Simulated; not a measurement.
Seebeck coefficient (μV/K, mean over directions) of p-type ZrS2 (P-3m1) against carrier density, r2SCAN+D4 with spin-orbit coupling, rigid bands. Computed gap 1.25 eV; densities at which minority carriers matter at this gap, or further valleys turn the trend, are left out. Conductivity mass 0.89 mₑ (harmonic mean over directions), N_v = 1.6e20 cm⁻³ at 300 K.

```
hole density  300 K  500 K
------------  -----  -----
1e16 cm⁻³      1013   1068
1e17 cm⁻³       814    [?]
1e18 cm⁻³       616    671
3e18 cm⁻³       521    576
1e19 cm⁻³       418    473
3e19 cm⁻³       323    [?]
1e20 cm⁻³       220    275
3e20 cm⁻³       129    [?]
1e21 cm⁻³        64    103
```

Problem. Complete the blanks.

Solution. 
- 1e17 cm⁻³, 500 K: 870
- 3e19 cm⁻³, 500 K: 378
- 3e20 cm⁻³, 500 K: 184

Rigid bands with a gap fixed in temperature, one relaxation time for all states, no polarons or phonon drag, and whether or not such doping can be reached. Geometry: cell and atoms relaxed with r2SCAN+D4.

Computed structure with no diffraction record at hand here (it may be known, metastable or hypothetical): ZrS2 (P-3m1).
